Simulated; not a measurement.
Cell and atoms of amorphous Sn$_{10}$In$_{10}$Bi$_{10}$Zn$_{10}$Ga$_{10}$: The frame is taken from the quench, at a set temperature of 300 K (mean kinetic temperature of the stretch 292 K), run with the CHGNet potential and a short-range wall. The volume is set by the preparation, not predicted. It is a model cell: composition and starting density were chosen by hand, and all elements were melted together. Levels lie close to the Fermi energy in this frame, and no moments were tried. The stretch lasted under a few ps.

```
BiGaInSnZn
1.0
   10.81518     0.00000     0.00000
    0.00000    10.81518     0.00000
    0.00000     0.00000    10.81518
Sn In Bi Zn Ga
10 10 10 10 10
Direct
  0.11502   0.88536   0.30798
  0.78570   0.14903   0.49529
  0.49766   0.11908   0.04400
  0.82061   0.09700   0.01364
  0.30674   0.90318   0.93010
  0.82186   0.25221   0.24592
  0.84963   0.42958   0.43645
  0.13783   0.08152   0.07168
  0.63635   0.98627   0.31134
  0.23124   0.80116   0.64747
  0.58315   0.34008   0.92093
  0.01576   0.81517   0.04484
  0.04897   0.10189   0.47367
  0.71088   0.66662   0.31989
  0.32628   0.03942   0.40306
  0.98957   0.16131   0.73376
  0.09268   0.39163   0.30180
  0.16137   0.60313   0.98380
  0.77679   0.53820   0.08761
  0.52674   0.20553   0.59701
  0.36803   0.57554   0.76198
  0.28091   0.31609   0.96027
  0.43748   0.83294   0.20239
  0.88111   0.79159   0.51999
  0.28677   0.10478   0.74172
  0.98972   0.35094   0.00517
  0.49625   0.48353   0.49018
  0.24075   0.37730   0.55944
  0.00093   0.46255   0.73837
  0.53685   0.36617   0.21135
  0.34887   0.55444   0.17430
  0.58379   0.04432   0.81245
  0.67257   0.65575   0.57359
  0.63673   0.93966   0.56868
  0.74019   0.42695   0.65926
  0.44797   0.82086   0.48601
  0.87625   0.70159   0.81831
  0.08852   0.63169   0.23816
  0.90549   0.98152   0.22431
  0.73825   0.22787   0.77789
  0.29209   0.22244   0.22984
  0.76255   0.83672   0.11909
  0.02455   0.88687   0.75836
  0.29951   0.67423   0.37681
  0.47354   0.86173   0.71932
  0.78813   0.92413   0.80577
  0.66860   0.60725   0.79984
  0.52305   0.61145   0.98757
  0.60181   0.82823   0.93480
  0.07745   0.63099   0.48774
```

These are PBE, scalar-relativistic without spin-orbit coupling (plane waves to 420 eV, PAW) values and carry that method's errors. Sampling: one k-point at (1/4, 1/4, 1/4); Fermi-Dirac width 0.1 eV; no spin polarisation. One k-point is coarse where levels lie close to the Fermi energy, as here: forces can move by some tenths of an eV/Å on a denser mesh.

**Question.** What static pressure (without the ions' kinetic part) does the frame have on this sampling and cutoff?

**Answer.** 2.62 GPa

**Question.** Predict the force on each atom.

**Answer.** 
```tsv
atom	Fx	Fy	Fz
Sn1	0.11	-0.52	0.10
Sn2	-0.20	-0.02	0.80
Sn3	-0.17	-0.81	0.66
Sn4	-0.13	0.18	-0.45
Sn5	-0.22	-0.85	0.38
Sn6	-0.15	-0.28	-0.75
Sn7	0.19	0.79	0.26
Sn8	-0.51	-0.07	-0.17
Sn9	0.25	0.40	0.11
Sn10	0.15	-0.17	-0.50
In11	-0.10	1.04	-0.25
In12	-0.25	0.07	-0.41
In13	0.59	0.22	-0.30
In14	-0.22	-0.03	-0.04
In15	0.33	0.32	0.57
In16	-0.18	-0.17	0.47
In17	0.23	-0.26	-0.02
In18	0.49	-0.51	-0.28
In19	0.32	0.05	-0.42
In20	-0.36	-0.20	-0.09
Bi21	-0.26	-0.20	0.03
Bi22	0.45	0.52	-0.24
Bi23	0.06	-0.29	-0.63
Bi24	0.04	0.72	0.13
Bi25	-0.32	0.90	-0.53
Bi26	-0.44	0.11	0.30
Bi27	0.35	0.15	-0.40
Bi28	-0.79	-0.47	0.12
Bi29	0.17	0.25	-0.11
Bi30	0.07	-0.03	0.50
Zn31	-0.17	-0.02	-0.34
Zn32	0.06	0.56	-0.23
Zn33	-0.32	0.21	0.04
Zn34	0.46	0.04	0.14
Zn35	-0.04	0.02	0.16
Zn36	0.24	-0.15	-0.01
Zn37	0.56	-0.16	0.15
Zn38	0.14	0.03	-0.18
Zn39	-0.06	0.61	0.64
Zn40	0.67	-0.64	-0.21
Ga41	0.19	0.53	0.06
Ga42	-0.53	-0.49	-0.47
Ga43	-0.21	0.36	0.14
Ga44	-0.11	-0.36	0.18
Ga45	-0.05	-0.67	0.03
Ga46	0.15	0.37	-0.31
Ga47	-0.31	-0.13	0.06
Ga48	-0.71	-0.35	0.72
Ga49	0.19	0.13	0.46
Ga50	0.30	-0.74	0.12
```
(forces in eV/Å)
